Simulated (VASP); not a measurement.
## AlN: band gap against strain

AlN (wurtzite, P6_3mc, 10.632 Å³/atom and stress up to 0.25 GPa in the relaxed cell, c along z) under an equal strain ε along x and y, with z held. PBE in VASP (plane waves, PAW), 600 eV, 12×12×6 Γ-centred mesh, Gaussian smearing 0.05 eV; ions are relaxed, or left where forces stay under 0.02 eV/Å, within the symmetry of each cell. Gaps are the smallest on the run's k-mesh, which can miss an edge that lies off it, without spin-orbit coupling; in all rows the valence edge lies at Γ and the conduction edge at Γ.

Here s stands for strain and Eg for gap.

| strain (%) | gap (eV) |
|---|---|
| -3.00 | ? |
| -1.50 | 4.388 |
| -1.00 | 4.273 |
| -0.50 | 4.160 |
| 0.00 | 4.046 |

Q: Fit Eg against s with a straight line, and predict the withheld value at s = -3.00.

A: Means: s -0.75000, Eg 4.2168. About the means, the sum of products is -0.28475 and the sum of squares of s is 1.2500; the slope is their ratio. Least squares gives Eg = 4.0459 - 0.22780·s. Residuals (row less fit): 0.0004, -0.0007, 0.0002, 0.0001; standard error 0.0006 (degrees of freedom: 2). Over these rows the gap moves by -22.78 ± 0.05 eV per unit strain. At the withheld row, Eg = 4.0459 - 0.22780 × (-3.0) = 4.7293 eV. The calculation gives 4.676 eV, 0.0533 eV below the prediction (8.5 % of the range of Eg in the table, the withheld value included). The row lies outside the fitted rows, so this is an extrapolation. The scatter of the fitted rows lies at the last printed digit.

A polynomial of degree 2 through the 6 other runs of the series gives 4.724 there, so a smooth further term doesn't account for the miss: another band at Γ may take over as an edge. Rows are the converged runs of the series near zero and its far end; series whose fitted rows scatter by over a few per cent of the range, as at a crossing or softening among them, aren't shown in this form, nor equations of state whose B0' disagrees with the runs' pressures. Most that stay on the fit to the last digits aren't either.
